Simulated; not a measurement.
**How far PBE and r2SCAN part for Pt, uniaxial strain ε_xx = +1.04 %**

The parent structure is Pt in the fcc (Cu type) structure (space group Fm-3m, No. 225; a = 3.972 Å; relaxed with 0.1 eV smearing). Axes: x, y, z lie along the cube axes.

(Cell as relaxed with PBE.)

Levels (PAW, earlier PAW set): PBE (420 eV, no SOC); r2SCAN (500 eV, spin-orbit coupling left out).

Each level relaxes its own structure.

| base | PBE | r2SCAN |
|---|---|---|
| volume per atom | 15.66 Å³ | 15.31 Å³ |
| lattice parameter a | 3.972 Å | 3.942 Å |
| band gap | zero | zero |

One thing is altered: uniaxial strain ε_xx = +1.04 %, all other strain components held at zero, atoms relaxed at fixed cell.

```csv
quantity,PBE,r2SCAN
shortest interatomic distance,2.809 Å,[?]
"stress (xx, yy, zz, yz, xz, xy; compression positive)","(-3.1, -2.2, -2.2, 0.0, 0.0, 0.0) GPa",[?]
```

Task: Predict the r2SCAN column.

Result: 
- shortest interatomic distance, r2SCAN: 2.787 Å
- stress (xx, yy, zz, yz, xz, xy; compression positive), r2SCAN: (-3.3, -2.4, -2.4, 0.0, 0.0, 0.0) GPa

PBE's shortest interatomic distance lies 0.0215 Å above r2SCAN's (0.8 %). Neither level is exact; r2SCAN is the comparison here, not a measurement.

Whether these cells are dynamically stable was not tested. The final runs are not spin-polarised.
